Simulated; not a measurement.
```xyz
16
Lattice="4.6033 0.0000 0.0000 0.0000 4.6033 0.0000 0.0000 0.0000 26.2555" Properties=species:S:1:pos:R:3 pbc="T T T"
Mg     0.0000     0.0000     0.0159
Te     2.3016     0.0000     1.6422
Mg     2.3016     2.3016     3.2686
Te     0.0000     2.3016     4.8945
Mg     0.0000     0.0000     6.5204
Te     2.3016     0.0000     8.1463
Mg     2.3016     2.3016     9.7723
Te     0.0000     2.3016    11.3981
Mg     0.0000     0.0000    13.0241
Te     2.3016     0.0000    14.6505
Mg     2.3016     2.3016    16.2768
Te     0.0000     2.3016    17.8930
Cd     0.0000     0.0000    19.5873
Te     2.3016     0.0000    21.2741
Cd     2.3016     2.3016    22.9609
Te     0.0000     2.3016    24.6552
```

Method: PBE (plane waves to 420 eV, PAW). Scalar-relativistic, without spin–orbit coupling; with elements this heavy it can move edges by tenths of an eV. Its k-point mesh 5×5×1, Fermi–Dirac width 0.01 eV.

Q: This cell holds two materials in layers. Name them, and give its gap.

A: A (001) superlattice of 6 double layers of MgTe and 2 of CdTe (both in the zinc blende type), in-plane lattice that of MgTe; the cell holds Mg6Te8Cd2 (MgTe held in this type, which need not be the stable form).
- strain of bulk CdTe held on this lattice, in plane and along the normal = -1.63 %, then +2.11 %
- PBE gap of the superlattice over the mesh and listed points off it = 1.59 eV
